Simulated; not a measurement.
Band structure of a (111) slab of BaZrO3 (cut from a parent of space group no. 221; 15 atoms in the cell).

```
CELL_PARAMETERS angstrom
      6.08470     0.00000     0.00000
      3.04235     5.26951     0.00000
      0.00000     0.00000    16.08010
ATOMIC_POSITIONS crystal
  Ba 0.63617 0.63617 0.38656
  Ba 0.30284 0.30284 0.53781
  Ba 0.96950 0.96950 0.68906
  Zr 0.30284 0.30284 0.31094
  Zr 0.96950 0.96950 0.46219
  Zr 0.63617 0.63617 0.61343
  O  0.63617 0.13617 0.38656
  O  0.13617 0.13617 0.38656
  O  0.13617 0.63617 0.38656
  O  0.30284 0.80284 0.53781
  O  0.80284 0.80284 0.53781
  O  0.80284 0.30284 0.53781
  O  0.96950 0.46950 0.68906
  O  0.46950 0.46950 0.68906
  O  0.46950 0.96950 0.68906
```

Computed with PBE with spin-orbit coupling, PAW files (plane waves).

Settings: kpoints.mp_grid.grid = 4 4 1; hamiltonian.xc = pbe; hamiltonian.pseudopotentials = {kind: paw_fr}; magnetization.noncollinear = true; magnetization.spin_orbit = true; scf.occupations.method = cold; scf.occupations.width = 0.1 eV; kpoints.band_path.path = [[0.0, 0.0, 0.0], [0.0, -0.5, 0.0], [0.33333333, -0.33333333, 0.0], [0.0, 0.0, 0.0]]; kpoints.band_path.npoints = 10; efield.axis = 3; efield.dipole_correction = true.

The starting cell comes from a database of computed structures (which also holds hypothetical and non-ambient phases and stackings), without a prior relaxation at this level. The slab is cut from that crystal, and its faces are unrelaxed. Its lattice was rescaled in the plane by a random factor within 2.5 % of one.

Levels in eV from the Fermi level, bands 117 to 124:
```json
[
 {"point": "Γ", "117": "0.03", "118": "0.03", "119": "0.03", "120": "0.03", "121": "0.07", "122": "0.07", "123": "0.11", "124": "0.11"},
 {"point": "M", "117": "-0.37", "118": "-0.37", "119": "0.03", "120": "0.03", "121": "0.04", "122": "0.04", "123": "0.20", "124": "0.20"},
 {"point": "K", "117": "-0.23", "118": "-0.23", "119": "-0.19", "120": "-0.18", "121": "0.13", "122": "0.14", "123": "0.25", "124": "0.27"}
]
```

Bands cross the Fermi level along this path, so the cell is metallic at this level.

The net moment of the cell came out as 0.00 μB.

Keys are those of the program.
